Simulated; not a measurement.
Take AlN in the wurtzite structure (space group P6_3mc, No. 186; a = 3.130 Å, c = 5.018 Å) as the base. Axes: x lies along a and z along c of the hexagonal cell.

The change: a pure shear with ε_xz = ε_zx = 0.0200; the atoms relax in the strained cell.

Level of theory: PBE, PAW, cutoff 420 eV, scalar-relativistic without spin-orbit coupling.

**Question.** Give the band edges at the high-symmetry points of the new zone, measured from its valence-band maximum.

**Answer.** 
| point | valence edge (eV) | conduction edge (eV) |
|---|---|---|
| Γ | 0.00 | 3.96 |
| Y | -0.73 | 5.71 |
| M | -1.35 | 5.18 |
| A | -0.54 | 6.23 |
| L₂ | -1.22 | 5.08 |
| V₂ | -0.74 | 5.66 |

The gap is 3.96 eV, direct at Γ.

Stability against distortions was not tested. Labels are those of the standard path for the cell's own space group.
